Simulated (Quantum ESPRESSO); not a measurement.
# Worked example: self-consistent single point of a sheet of ZrSe2 (3 atoms in the cell) in Quantum ESPRESSO

Level of theory: PBE, SSSP 1.1.2 efficiency (PBE) pseudopotentials (plane waves; Quantum ESPRESSO 7.5).

Input as run:

```fortran
&CONTROL
   calculation = 'scf'
   prefix = 'ZrSe2'
   outdir = './tmp'
   pseudo_dir = './'
   verbosity = 'high'
   tprnfor = .true.
   tstress = .true.
/
&SYSTEM
   ibrav = 4
   A = 3.7367331702
   C = 17.0998700000
   nat = 3
   ntyp = 2
   ecutwfc = 40
   ecutrho = 320
   occupations = 'smearing'
   smearing = 'gaussian'
   degauss = 0.0099958
/
&ELECTRONS
   conv_thr = 1e-10
   mixing_beta = 0.5
/
ATOMIC_SPECIES
Zr    91.2240  Zr_pbe_v1.uspp.F.UPF
Se    78.9710  Se_pbe_v1.uspp.F.UPF
ATOMIC_POSITIONS {angstrom}
Zr    0.0000000000    0.0000000000    8.5499350000
Se    0.0000000000    2.1574039017   10.0998672168
Se    1.8683665851    1.0787019509    7.0000027832
K_POINTS {automatic}
7 7 1  0 0 0
```

Log, with long lists cut:

```
     G-vector sticks info
     --------------------
     sticks:   dense  smooth     PW     G-vecs:    dense   smooth      PW
     Sum        1099     559    163               134745    47765    7649

     bravais-lattice index     =            4
     lattice parameter (alat)  =       7.0614  a.u.
     unit-cell volume          =    1395.4177 (a.u.)^3
     number of atoms/cell      =            3
     number of atomic types    =            2
     number of electrons       =        24.00
     number of Kohn-Sham states=           16
     kinetic-energy cutoff     =      40.0000  Ry
     charge density cutoff     =     320.0000  Ry
     scf convergence threshold =      1.0E-10
     mixing beta               =       0.5000
     number of iterations used =            8  plain     mixing
     Exchange-correlation= SLA  PW   PBE  PBE
                           (   1   4   3   4   0   0   0)

     crystal axes: (cart. coord. in units of alat)
               a(1) = (   1.000000   0.000000   0.000000 )
               a(2) = (  -0.500000   0.866025   0.000000 )
               a(3) = (   0.000000   0.000000   4.576155 )

     reciprocal axes: (cart. coord. in units 2 pi/alat)
               b(1) = (  1.000000  0.577350 -0.000000 )
               b(2) = (  0.000000  1.154701  0.000000 )
               b(3) = (  0.000000 -0.000000  0.218524 )

     ./Zr_pbe_v1.uspp.F.UPF
     Pseudo is Ultrasoft + core correction, Zval = 12.0
     Using radial grid of  887 points,  6 beta functions with:
     Q(r) pseudized with  6 coefficients,  rinner =    1.200   1.200   1.200
                                                       1.200   1.200

     ./Se_pbe_v1.uspp.F.UPF
     Pseudo is Ultrasoft + core correction, Zval =  6.0
     Using radial grid of  877 points,  6 beta functions with:
     Q(r) pseudized with  8 coefficients,  rinner =    1.300   1.300   1.300
                                                       1.300   1.300

     atomic species   valence    mass     pseudopotential
     Zr               12.00    91.22400     Zr( 1.00)
     Se                6.00    78.97100     Se( 1.00)

     12 Sym. Ops., with inversion, found

     point group D_3d (-3m)
     there are  6 classes
   Cartesian axes

     site n.     atom                  positions (alat units)
         1        Zr     tau(   1) = (   0.0000000   0.0000000   2.2880775  )
         2        Se     tau(   2) = (   0.0000000   0.5773503   2.7028602  )
         3        Se     tau(   3) = (   0.5000000   0.2886751   1.8732948  )

   Crystallographic axes

     site n.     atom                  positions (cryst. coord.)
         1        Zr     tau(   1) = (  0.0000000  0.0000000  0.5000000  )
         2        Se     tau(   2) = (  0.3333333  0.6666667  0.5906400  )
         3        Se     tau(   3) = (  0.6666667  0.3333333  0.4093600  )

     number of k points=     8  Gaussian smearing, width (Ry)=  0.0100
                       cart. coord. in units 2pi/alat
        k(    1) = (   0.0000000   0.0000000   0.0000000), wk =   0.0408163
        k(    2) = (   0.0000000   0.1649572   0.0000000), wk =   0.2448980
        k(    3) = (   0.0000000   0.3299144   0.0000000), wk =   0.2448980
   [... 5 lines left out ...]

     Dense  grid:   134745 G-vectors     FFT dimensions: (  45,  45, 192)

     Smooth grid:    47765 G-vectors     FFT dimensions: (  30,  30, 135)

     Initial potential from superposition of free atoms

     starting charge      23.9977, renormalised to      24.0000

     negative rho (up, down):  6.171E-02 0.000E+00

     Self-consistent Calculation

     iteration #  1     ecut=    40.00 Ry     beta= 0.50
     Davidson diagonalization with overlap

---- Real-time Memory Report at c_bands before calling an iterative solver
           480 MiB given to the printing process from OS
            86 MiB allocation reported by mallinfo(arena+hblkhd)
------------------
     ethr =  1.00E-02,  avg # of iterations =  2.1

     Threshold (ethr) on eigenvalues was too large:
     Diagonalizing with lowered threshold

     Davidson diagonalization with overlap

---- Real-time Memory Report at c_bands before calling an iterative solver
           497 MiB given to the printing process from OS
           121 MiB allocation reported by mallinfo(arena+hblkhd)
------------------
     ethr =  4.64E-04,  avg # of iterations =  1.6

     negative rho (up, down):  6.264E-02 0.000E+00

     total energy              =    -186.62723348 Ry
     estimated scf accuracy    <       0.11761370 Ry

     iteration #  2     ecut=    40.00 Ry     beta= 0.50
     Davidson diagonalization with overlap

---- Real-time Memory Report at c_bands before calling an iterative solver
           518 MiB given to the printing process from OS
           142 MiB allocation reported by mallinfo(arena+hblkhd)
------------------
     ethr =  4.90E-04,  avg # of iterations =  2.4

     negative rho (up, down):  6.321E-02 0.000E+00

     total energy              =    -186.64453226 Ry
     estimated scf accuracy    <       0.02192675 Ry

     iteration #  3     ecut=    40.00 Ry     beta= 0.50
     Davidson diagonalization with overlap

---- Real-time Memory Report at c_bands before calling an iterative solver
           519 MiB given to the printing process from OS
           144 MiB allocation reported by mallinfo(arena+hblkhd)
------------------
     ethr =  9.14E-05,  avg # of iterations =  2.9

     negative rho (up, down):  6.350E-02 0.000E+00

     total energy              =    -186.64931585 Ry
     estimated scf accuracy    <       0.01768195 Ry

   [... 6 blocks of this kind left out ...]

     iteration # 10     ecut=    40.00 Ry     beta= 0.50
     Davidson diagonalization with overlap

---- Real-time Memory Report at c_bands before calling an iterative solver
           530 MiB given to the printing process from OS
           154 MiB allocation reported by mallinfo(arena+hblkhd)
------------------
     ethr =  3.59E-12,  avg # of iterations =  5.1

     negative rho (up, down):  6.389E-02 0.000E+00

     total energy              =    -186.65195625 Ry
     estimated scf accuracy    <          1.2E-10 Ry

     iteration # 11     ecut=    40.00 Ry     beta= 0.50
     Davidson diagonalization with overlap

---- Real-time Memory Report at c_bands before calling an iterative solver
           530 MiB given to the printing process from OS
           154 MiB allocation reported by mallinfo(arena+hblkhd)
------------------
     ethr =  4.87E-13,  avg # of iterations =  2.9

     negative rho (up, down):  6.389E-02 0.000E+00

     End of self-consistent calculation

          k = 0.0000 0.0000 0.0000 (  5903 PWs)   bands (ev):

   -50.1061 -28.1864 -28.0539 -28.0539 -13.9070 -12.9142  -4.9847  -3.4303
    -3.4303  -1.9706  -0.7519  -0.7519   0.3431   0.3431   1.0060   3.9780

     occupation numbers
     1.0000   1.0000   1.0000   1.0000   1.0000   1.0000   1.0000   1.0000
     1.0000   1.0000   0.9900   0.9900   0.0000   0.0000   0.0000   0.0000

          k = 0.0000 0.1650 0.0000 (  5951 PWs)   bands (ev):

   -50.1032 -28.1764 -28.0961 -28.0628 -13.7163 -12.9132  -4.7251  -3.9061
    -3.3303  -2.1252  -1.5522  -1.3530   0.3724   1.0168   1.4013   3.0771

     occupation numbers
     1.0000   1.0000   1.0000   1.0000   1.0000   1.0000   1.0000   1.0000
     1.0000   1.0000   1.0000   1.0000   0.0000   0.0000   0.0000   0.0000

   [... 6 blocks of this kind left out ...]

     the Fermi energy is    -0.5281 ev

!    total energy              =    -186.65195625 Ry
     estimated scf accuracy    <          6.3E-13 Ry
     smearing contrib. (-TS)   =      -0.00003272 Ry
     internal energy E=F+TS    =    -186.65192353 Ry

     The total energy is F=E-TS. E is the sum of the following terms:
     one-electron contribution =    -531.40924474 Ry
     hartree contribution      =     266.91761339 Ry
     xc contribution           =     -77.28045685 Ry
     ewald contribution        =     155.12016467 Ry

     convergence has been achieved in  11 iterations

     negative rho (up, down):  6.389E-02 0.000E+00

     Forces acting on atoms (cartesian axes, Ry/au):

     atom    1 type  1   force =     0.00000000    0.00000000    0.00000000
     atom    2 type  2   force =     0.00000000    0.00000000    0.02455095
     atom    3 type  2   force =     0.00000000   -0.00000000   -0.02455095

     Total force =     0.034720     Total SCF correction =     0.000002

     negative rho (up, down):  6.389E-02 0.000E+00
          total   stress  (Ry/bohr**3)                   (kbar)     P=       16.23
   0.00011443  -0.00000000   0.00000000           16.83       -0.00        0.00
  -0.00000000   0.00011443  -0.00000000           -0.00       16.83       -0.00
   0.00000000   0.00000000   0.00010206            0.00        0.00       15.01

   JOB DONE.
```

The run converged in 11 iterations.

The starting cell was generated: these elements placed on a structure prototype, without a prior relaxation; it need not be a known phase or ordering of this composition. Its lattice was rescaled in the plane by a random factor within 2.5 % of one.

Cost on one core of a shared machine: roughly 30 s.
